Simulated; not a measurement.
A periodic model of amorphous Ga₂₄O₄₁P₂:

```
Ga24O41P2
1.0
    9.71809    -0.05512     0.10712
   -0.05512     9.31667     0.00504
    0.10712     0.00504     9.35656
Ga O P
24 41 2
Cartesian
  6.53942   8.27183   8.06206
  8.04177   1.01831   6.40636
  7.79187   1.86233   9.17986
  3.90892   6.99545   0.63525
  0.68865   6.50092   2.86177
  8.10783   8.13188   1.42069
  6.43705   8.50762   4.42174
  5.42589   3.66201   1.27542
  8.48291   4.93086   0.97742
  2.35430   4.91265   5.08706
  3.60351   6.89302   7.05301
  0.45541   3.82748   7.70323
  2.88589   8.15852   3.94874
  9.27541   7.82471   5.21131
  4.55230   0.24538   1.69467
  1.50673  -0.00342   0.99132
  1.47132   9.23470   6.68168
  1.05690   3.12537   2.61213
  8.66689   1.12871   3.15198
  6.02314   5.90363   2.84416
  8.76319   4.38521   4.99281
  5.85576   5.50429   6.02694
  0.24912   7.27469   8.47000
  5.81590   2.44549   3.91069
  3.08811   8.26880   5.91953
  0.63632   1.33520   2.06880
  9.02109   6.10058   4.32127
  7.14741   4.21846   5.90102
  3.05375   1.22603   0.45606
  9.16767   2.89931   3.82864
  7.11840   1.30785   4.60567
  4.47933   2.37056   5.18004
  7.37354   8.38576   6.07303
  5.27404   1.89362   2.15609
  8.94177   2.36019   7.76542
  4.88880   8.61198   3.37905
  6.14789   4.05684   3.07485
  8.05132   8.58077   3.35414
  5.99405   6.60002   4.51457
  7.49431   6.31663   1.76720
  0.71164   4.44568   5.97159
  0.60942   7.39373   6.62882
  1.96027   3.08754   8.52998
  5.22616   8.38170   0.34287
  6.81017   0.88091   7.87858
  7.22330   3.56545   0.53967
  1.09852   9.07531   8.53710
  2.89338   0.84327   3.82006
  2.44399   6.09066   3.67274
  0.28184   4.80222   1.98839
  3.87166   5.25556   6.11236
  4.77554   5.58853   1.48812
  5.50531   6.80926   7.39677
  4.43442   3.30730   9.13551
  2.94103   8.29584   1.78460
  2.36892   1.60216   6.23754
  0.26555   7.62642   1.20987
  2.32993   3.20286   4.21295
  8.13129   7.80699   8.89592
  7.88097   0.77254   1.32755
  9.66427   0.40575   5.73114
  9.52319   5.28813   8.74334
  0.97137   8.16077   3.78706
  2.79068   6.69199   8.66897
  2.61276   3.45342   1.57722
  2.92904   2.78472   0.22101
  3.01908   1.91510   4.88952
```

Methods: PBE, scalar-relativistic without spin-orbit coupling; r2SCAN, scalar-relativistic without spin-orbit coupling; HSE06, scalar-relativistic without spin-orbit coupling. Neutral PBE cell, which sets geometry, pressure and energy: sampling: a 2×2×2 Γ-centred mesh; Fermi-Dirac width 0.02 eV; no spin polarisation. Exact exchange is cut at the faces of this 9 Å cell, which leaves hybrid gaps a finite-size error.

The cell was made by melting and quenching with the CHGNet potential and then relaxed with DFT. O atoms were pushed apart under 1.9 Å during the dynamics, to hinder bonds among them. The hot cell started wider than the set density and was brought back towards it in steps. It is the lowest in DFT energy of 2 quenches. It is a model cell: composition and starting density were chosen by hand, and all elements were melted together. No dispersion term was used. The quench was far faster than any real one, so the model tends to hold more defects than a real film. Values belong to this one cell and scatter from quench to quench. The volume was held where the preparation left it and the shape relaxed.

Task: Give the pressure, the energy against reference phases and the spacing of the highest filled and lowest empty levels.

Result: 
```yaml
Pressure on a 2×2×2 Γ-centred mesh: -1.74 GPa
Largest force and stress component on that mesh (the relaxation ran on the zone centre alone): 0.07 eV/Å and 1.8 GPa
Energy relative to beta Ga2O3 + P2O5 (Fdd2) (binary oxides only; the stable compound GaPO4 was not among the references, so the cell lies further than this above the stable phases): 9.0 kJ/mol of atoms
Level gap on a 2×2×2 Γ-centred mesh (PBE): 1.49 eV
Level gap at the zone centre (PBE): 1.51 eV
Level gap at the zone centre (r2SCAN): 2.03 eV
Level gap at the zone centre (HSE06): 3.18 eV
Distance between the nearest levels spread over more than a fifth of the atoms or a third of the atoms of their main element (six at least) (PBE, zone centre): 2.02 eV
```

Task: At PBE and the zone centre, how localised are the states just below and above the Fermi level (participation number: the atoms over which a state spreads)?

Result: The highest filled state is spread over 2.8 atoms' worth, largest on O63, with weights by element (charge in smoothed Voronoi cells) O 0.95, Ga 0.05, P 0.00. The lowest empty state is spread over 58.6 atoms' worth, largest on Ga22, with weights by element (charge in smoothed Voronoi cells) O 0.52, Ga 0.47, P 0.01.

At PBE the levels at the filled edge of the gap are localised (band-tail or defect states), and the nearest spread-out levels lie 2.0 eV apart at the zone centre.

Cut-offs for bonds: Ga-Ga 2.68 Å, Ga-O 2.42 Å, Ga-P 2.52 Å, O-O 1.58 Å, O-P 2.08 Å, P-P 2.50 Å. Two cations that share two anions don't count as bonded, nor two that share one unless they lie closer than Ga-Ga 2.61 Å, Ga-P 2.45 Å, P-P 2.29 Å.

Added carriers, by PBE, scalar-relativistic without spin-orbit coupling on the zone centre alone. Charged cells keep the cell fixed and stand in a uniform background, with no image correction, at a width of 0.01 eV; where the count is odd the moment is locked at 1 μB, unless the neutral cell bore moments. Each starts from the undistorted neutral geometry alone. PBE's self-interaction favours spread-out carriers, so it can miss traps that a hybrid finds.

Task: What happens at PBE when the cell takes an extra electron and the atoms relax?

Result: Relaxation lowers the charged cell by 0.02 eV. The largest moves are O28 0.03 Å, Ga22 0.03 Å, O29 0.03 Å, Ga2 0.02 Å. The level that holds the added charge spreads over 58.4 atoms' worth, most on Ga22 (weight 0.03): a carrier spread over the cell. No bond crosses its cut-off with a change of over 0.15 Å (metal-metal contacts aside). Made neutral again at that geometry, the cell lies +0.02 eV from the neutral start.

Task: What happens at PBE when the cell takes a hole and the atoms relax?

Result: Relaxation lowers the charged cell by 0.44 eV. The largest moves are O63 0.22 Å, Ga13 0.22 Å, Ga14 0.18 Å, O49 0.16 Å. The level that was emptied spreads over 2.6 atoms' worth, most on O63 (weight 0.52): a localised (trapped) carrier, which neighbours of that atom can share. No bond crosses its cut-off with a change of over 0.15 Å (metal-metal contacts aside). Made neutral again at that geometry, the cell lies +1.01 eV from the neutral start (a closed shell was imposed there, with levels 0.09 eV apart, so this is an upper bound).
